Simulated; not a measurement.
The reference is GaP in the zinc blende structure (space group F-43m, No. 216; a = 5.4386 Å). Axes: x, y, z lie along the cube axes.

The values are results of PBEsol, no spin-orbit coupling, not measurements.

Strains are applied to the cell and any free atomic positions relax; under biaxial strain the out-of-plane vector relaxes too.

One change was made to it. Results:

The energy rises by 1.7 meV/atom; the pressure (mean of the normal stresses, compression positive) goes from zero to 11.2 kbar; the valley order (the lowest conduction-band minima on the path, energy above the VBM, named in the base's zone) goes from a point along ⟨100⟩, about 1.0 Å⁻¹ from Γ 1.45 eV; L along ⟨111⟩ 1.60 eV; Γ 1.80 eV to a point along [100], about 1.0 Å⁻¹ from Γ 1.39 eV; L along [1-11] 1.57 eV; L along [111] 1.73 eV; Γ 1.86 eV.

### Question
Which change produced these results?
(A) biaxial strain −2.50 %, plane normal [111], relaxed out of plane
(B) biaxial strain −1.25 %, plane normal [111], relaxed out of plane
(C) biaxial strain −2.08 %, plane normal [111], relaxed out of plane
(D) biaxial strain +0.42 %, plane normal [111], relaxed out of plane
(E) biaxial strain −0.83 %, plane normal [111], relaxed out of plane

### Answer
E, biaxial strain −0.83 %, plane normal [111], relaxed out of plane. For comparison, the valley order in the other runs: biaxial strain −2.50 %, plane normal [111], relaxed out of plane gives X along [100] 1.18 eV; L along [1-11] 1.46 eV; Γ 1.89 eV; L along [111] 2.00 eV; biaxial strain −1.25 %, plane normal [111], relaxed out of plane gives a point along [100], about 1.0 Å⁻¹ from Γ 1.35 eV; L along [1-11] 1.54 eV; L along [111] 1.80 eV; Γ 1.88 eV; biaxial strain +0.42 %, plane normal [111], relaxed out of plane gives a point along [001], about 1.0 Å⁻¹ from Γ 1.43 eV; L along [111] 1.49 eV; L along [1-1-1] 1.57 eV; Γ 1.71 eV; biaxial strain −2.08 %, plane normal [111], relaxed out of plane gives a point along [100], about 1.1 Å⁻¹ from Γ 1.24 eV; L along [1-11] 1.49 eV; Γ 1.90 eV; L along [111] 1.93 eV.

No phonon test of stability was made.
